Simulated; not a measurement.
Start from W in the bcc (W type) structure (space group Im-3m, No. 229; a = 3.154 Å; relaxed with 0.1 eV smearing).

Structures relaxed with PBEsol, without spin-orbit coupling.

Base:

Simulated powder pattern, Cu Kα1, λ = 1.54056 Å (kinematic, ideal powder, no thermal factors, no anomalous dispersion; the 14 strongest lines at most, above 2 %, up to 2θ = 90°):

```json
[
 {"2θ (°)": "40.41", "I/Imax (%)": "100", "hkl": "(110)"},
 {"2θ (°)": "58.47", "I/Imax (%)": "17", "hkl": "(200)"},
 {"2θ (°)": "73.48", "I/Imax (%)": "36", "hkl": "(211)"},
 {"2θ (°)": "87.37", "I/Imax (%)": "12", "hkl": "(220)"}
]
```

Perturbation: the cell is scaled by 1.0150 in all directions; the atoms relax in the strained cell.

Task: Predict the new powder pattern.

Result: 
Simulated powder pattern, Cu Kα1, λ = 1.54056 Å (kinematic, ideal powder, no thermal factors, no anomalous dispersion; the 14 strongest lines at most, above 2 %, up to 2θ = 90°):

```csv
2θ (°),d (Å),I/Imax (%),hkl
39.78,2.264,100,(110)
57.53,1.601,18,(200)
72.22,1.307,36,(211)
85.77,1.132,12,(220)
```

The indices refer to the base's conventional cell; one index is shown for lines that coincide.

Stability against distortions was not tested. All final runs are without spin polarisation.
